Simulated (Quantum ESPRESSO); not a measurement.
Output of a Quantum ESPRESSO run (abridged):

```
     file Ni.pbe-n-rrkjus_psl.1.0.0.UPF: wavefunction(s)  3D renormalized

     Message from routine setup:
     using ibrav=0 with symmetry is DISCOURAGED, use correct ibrav instead
     G-vector sticks info
     --------------------
     sticks:   dense  smooth     PW     G-vecs:    dense   smooth      PW
     Sum         847     583    163                30707    16717    2755

     bravais-lattice index     =            0
     lattice parameter (alat)  =       6.4462  a.u.
     unit-cell volume          =     349.5476 (a.u.)^3
     number of atoms/cell      =            4
     number of atomic types    =            2
     number of electrons       =        32.00
     number of Kohn-Sham states=           20
     kinetic-energy cutoff     =      50.0000  Ry
     charge density cutoff     =     300.0000  Ry
     scf convergence threshold =      1.0E-10
     mixing beta               =       0.4000
     number of iterations used =            8  plain     mixing
     Exchange-correlation= PBESOL
                           (   1   4  10   8   0   0   0)

     crystal axes: (cart. coord. in units of alat)
               a(1) = (   1.000000   0.000000   0.000000 )
               a(2) = (  -0.500000   0.866025   0.000000 )
               a(3) = (   0.000000   0.000000   1.506859 )

     reciprocal axes: (cart. coord. in units 2 pi/alat)
               b(1) = (  1.000000  0.577350 -0.000000 )
               b(2) = (  0.000000  1.154701  0.000000 )
               b(3) = (  0.000000 -0.000000  0.663632 )

     ./Ni.pbe-n-rrkjus_psl.1.0.0.UPF
     Pseudo is Ultrasoft + core correction, Zval = 10.0
     Using radial grid of 1195 points,  6 beta functions with:
     Q(r) pseudized with 0 coefficients

     ./S.pbe-n-rrkjus_psl.1.0.0.UPF
     Pseudo is Ultrasoft + core correction, Zval =  6.0
     Using radial grid of 1151 points,  6 beta functions with:
     Q(r) pseudized with 0 coefficients

     atomic species   valence    mass     pseudopotential
     Ni               10.00    58.69340     Ni( 1.00)
     S                 6.00    32.06000     S ( 1.00)

     24 Sym. Ops., with inversion, found (12 have fractional translation)

   Cartesian axes

     site n.     atom                  positions (alat units)
         1        Ni     tau(   1) = (   0.0000000   0.0000000   0.7534293  )
         2        Ni     tau(   2) = (   0.0000000   0.0000000   0.0000000  )
         3        S      tau(   3) = (  -0.0000000   0.5773503   1.1301439  )
         4        S      tau(   4) = (   0.5000000   0.2886751   0.3767146  )

     number of k points=   135  Fermi-Dirac smearing, width (Ry)=  0.0073

     Number of k-points >= 100: set verbosity='high' to print them.

     Dense  grid:    30707 G-vectors     FFT dimensions: (  36,  36,  54)

     Smooth grid:    16717 G-vectors     FFT dimensions: (  30,  30,  48)

     Initial potential from superposition of free atoms

     starting charge      31.9994, renormalised to      32.0000

     Self-consistent Calculation

     iteration #  1     ecut=    50.00 Ry     beta= 0.40
     Davidson diagonalization with overlap
     ethr =  1.00E-02,  avg # of iterations =  3.4

     total energy              =    -241.90276722 Ry
     estimated scf accuracy    <       0.61941942 Ry

     iteration #  2     ecut=    50.00 Ry     beta= 0.40
     Davidson diagonalization with overlap
     ethr =  1.94E-03,  avg # of iterations =  3.5

     total energy              =    -242.04096706 Ry
     estimated scf accuracy    <       1.71581888 Ry

     iteration #  3     ecut=    50.00 Ry     beta= 0.40
     Davidson diagonalization with overlap
     ethr =  1.94E-03,  avg # of iterations =  2.0

     total energy              =    -242.19727923 Ry
     estimated scf accuracy    <       0.03571573 Ry

   [... 9 blocks of this kind left out ...]

     iteration # 13     ecut=    50.00 Ry     beta= 0.40
     Davidson diagonalization with overlap
     ethr =  9.98E-12,  avg # of iterations =  2.0

     total energy              =    -242.21798633 Ry
     estimated scf accuracy    <          6.6E-10 Ry

     iteration # 14     ecut=    50.00 Ry     beta= 0.40
     Davidson diagonalization with overlap
     ethr =  2.06E-12,  avg # of iterations =  4.0

     End of self-consistent calculation

     Number of k-points >= 100: set verbosity='high' to print the bands.

     the Fermi energy is    11.9487 ev

!    total energy              =    -242.21798633 Ry
     estimated scf accuracy    <          8.3E-12 Ry
     smearing contrib. (-TS)   =      -0.00656245 Ry
     internal energy E=F+TS    =    -242.21142388 Ry

     The total energy is F=E-TS. E is the sum of the following terms:
     one-electron contribution =     -36.35917621 Ry
     hartree contribution      =      54.96605058 Ry
     xc contribution           =     -92.96932304 Ry
     ewald contribution        =    -167.84897520 Ry

     convergence has been achieved in  14 iterations

     Forces acting on atoms (cartesian axes, Ry/au):

     atom    1 type  1   force =     0.00000000    0.00000000   -0.00000000
   [... zero for the other atoms too ...]

     Total force =     0.000000     Total SCF correction =     0.000000

          total   stress  (Ry/bohr**3)                   (kbar)     P=      -22.12
  -0.00011484  -0.00000000   0.00000000          -16.89       -0.00        0.00
  -0.00000000  -0.00011484  -0.00000000           -0.00      -16.89       -0.00
   0.00000000  -0.00000000  -0.00022143            0.00       -0.00      -32.57

   JOB DONE.
```

**Question.** Reconstruct the input of this run.

**Answer.** Other spellings and defaults could give the same log, and not every line can be read from it. The input that was run (DFT, PBEsol, plane waves, PSlibrary ultrasoft (PBE) pseudopotentials):

```fortran
&CONTROL
   calculation = 'scf'
   prefix = 'run'
   outdir = './out'
   pseudo_dir = './'
   tprnfor = .true.
   tstress = .true.
/
&SYSTEM
   ibrav = 0
   nat = 4
   ntyp = 2
   ecutwfc = 50
   ecutrho = 300
   occupations = 'smearing'
   smearing = 'fd'
   degauss = 0.0073499
   input_dft = 'pbesol'
/
&ELECTRONS
   conv_thr = 1.0d-10
   mixing_beta = 0.4
/
ATOMIC_SPECIES
Ni    58.6934  Ni.pbe-n-rrkjus_psl.1.0.0.UPF
S     32.0600  S.pbe-n-rrkjus_psl.1.0.0.UPF
CELL_PARAMETERS {angstrom}
   3.41116095     0.00000000     0.00000000
  -1.70558048     2.95415204     0.00000000
   0.00000000     0.00000000     5.14013700
ATOMIC_POSITIONS {crystal}
Ni    0.00000000    0.00000000    0.50000000
Ni    0.00000000    0.00000000    0.00000000
S     0.33333333    0.66666667    0.75000000
S     0.66666667    0.33333333    0.25000000
K_POINTS {automatic}
15 15 9  0 0 0
```

The starting cell comes from a database of computed structures (which also holds hypothetical and non-ambient phases and stackings), without a prior relaxation at this level. Its lattice was rescaled by a random factor within 2.5 % of one. Spin polarisation is off, so a magnetic state, if there is one, cannot be reached.
